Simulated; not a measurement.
Start of a relaxation of GaN-ML on TaS2 (TaS2 trigonal-prismatic (1H); facing N atop S, held by symmetry; GaN-ML a predicted or substrate-bound sheet, here free; layers strained to one cell):

```
CELL_PARAMETERS angstrom
      3.31285     0.00000     0.00000
     -1.65642     2.86901     0.00000
      0.00000     0.00000    24.49000
ATOMIC_POSITIONS crystal
  S  0.66667 0.33333 0.36750
  Ta 0.33333 0.66667 0.43160
  S  0.66667 0.33333 0.49571
  Ga 0.33333 0.66667 0.63250
  N  0.66667 0.33333 0.63250
```

Calculation: PBE (plane waves to 420 eV, PAW). Scalar-relativistic, without spin–orbit coupling; the runs are not spin-polarised. Its k-point mesh 15×15×1, Fermi–Dirac width 0.05 eV. A dipole correction is on.

Without a dispersion term the force test is met over a range of spacings. Held fixed: the whole cell; free forces relaxed under 0.012 eV/Å.

**Question.** What does it relax into, and how much energy is released?

**Answer.** The energy falls by 0.057 eV, and the end has space group P3m1, which the start had and the run cannot lower; the largest move of an atom within the cell is 0.632 Å (N5).

```
CELL_PARAMETERS angstrom
      3.31285     0.00000     0.00000
     -1.65642     2.86901     0.00000
      0.00000     0.00000    24.49000
ATOMIC_POSITIONS crystal
  S  0.66667 0.33333 0.35043
  Ta 0.33333 0.66667 0.41453
  S  0.66667 0.33333 0.47875
  Ga 0.33333 0.66667 0.65780
  N  0.66667 0.33333 0.65831
```
